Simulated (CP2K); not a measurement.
Convergence series on BiP₂O₇ (P-1, 20 atoms in the cell)

```
CELL_PARAMETERS angstrom
      6.98788     0.00000     0.00000
      0.63674     6.97564     0.00000
      0.14614     2.99280     6.77467
ATOMIC_POSITIONS crystal
  Bi 0.32847 0.89784 0.22970
  Bi 0.67153 0.10216 0.77030
  P  0.61398 0.66164 0.65453
  P  0.38602 0.33836 0.34547
  P  0.84098 0.78182 0.26495
  P  0.15902 0.21818 0.73505
  O  0.39039 0.57171 0.22013
  O  0.60961 0.42829 0.77987
  O  0.08083 0.38679 0.80210
  O  0.91917 0.61321 0.19790
  O  0.00068 0.07693 0.73772
  O  0.99932 0.92307 0.26228
  O  0.77216 0.67875 0.48748
  O  0.22784 0.32125 0.51252
  O  0.68013 0.77489 0.77717
  O  0.31987 0.22511 0.22283
  O  0.66236 0.91970 0.14045
  O  0.33764 0.08030 0.85955
  O  0.42056 0.76380 0.54600
  O  0.57944 0.23620 0.45400
```

Level of theory: CP2K with PBEsol, GPW, DZVP-MOLOPT-SR-GTH basis, GTH-PBE potentials (GTH_POTENTIALS).

The starting cell comes from a database of computed structures (which also holds hypothetical and non-ambient phases and stackings), without a prior relaxation at this level. Values carry the incompleteness of an atom-centred basis. The potentials were made for another functional than the one used. In the base run, forces exceed 1 eV/Å. The run gives no clean gap (levels at the Fermi energy touch, overlap or are partly filled at this smearing), which alone does not show that the compound is a metal.

Held fixed: CUTOFF = 450 Ry; REL_CUTOFF = 40 Ry; SMEAR/METHOD = FERMI_DIRAC; ELECTRONIC_TEMPERATURE = 1160.45 K; KPOINTS/SCHEME = MACDONALD 3 3 3 0.1666666667 0.1666666667 0.1666666667; XC_FUNCTIONAL = PBE:PBESOL; Bi/BASIS_SET = DZVP-MOLOPT-SR-GTH-q5; Bi/POTENTIAL = GTH-PBE-q5; P/BASIS_SET = DZVP-MOLOPT-SR-GTH-q5; P/POTENTIAL = GTH-PBE-q5; O/BASIS_SET = DZVP-MOLOPT-SR-GTH-q6; O/POTENTIAL = GTH-PBE-q6; METHOD = GPW; EPS_DEFAULT = 1e-10; NGRIDS = 5; SCF_GUESS = ATOMIC; MAX_SCF = 100; ADDED_MOS = 19; MIXING/METHOD = BROYDEN_MIXING.

ΔF is the free energy per atom less that of the last row (1e-12).

The series runs over EPS_SCF = 0.1; 0.01; 0.001; 0.0001; 1e-05; 1e-06; 1e-07; 1e-08; 1e-10; 1e-12.

Q: From which setting on does the largest force stay within 0.01 eV/Å of the last one?

A: From EPS_SCF = 0.01 on; the one before it is off by 0.018 eV/Å. The value it settles on is 1.015 eV/Å at this level of theory and with the other settings as held.

Q: From which setting on does the pressure stay within 0.05 GPa of the last one?

A: From EPS_SCF = 0.01 on; the one before it is off by 0.092 GPa. The value it settles on is 1.15 GPa at this level of theory and with the other settings as held.

| EPS_SCF | ΔF (meV/atom) | pressure (GPa) | largest force (eV/Å) | iterations |
|---|---|---|---|---|
| 0.1 | 0.36 | 1.06 | 0.997 | 6 |
| 0.01 | 0.11 | 1.11 | 1.020 | 7 |
| 0.001 | 0.00 | 1.15 | 1.014 | 10 |
| 0.0001 | 0.00 | 1.15 | 1.015 | 15 |
| 1e-05 | 0.00 | 1.15 | 1.015 | 17 |
| 1e-06 | 0.00 | 1.15 | 1.015 | 17 |
| 1e-07 | 0.00 | 1.15 | 1.015 | 22 |
| 1e-08 | 0.00 | 1.15 | 1.015 | 25 |
| 1e-10 | 0.00 | 1.15 | 1.015 | 33 |
| 1e-12 | 0.00 | 1.15 | 1.015 | 43 |
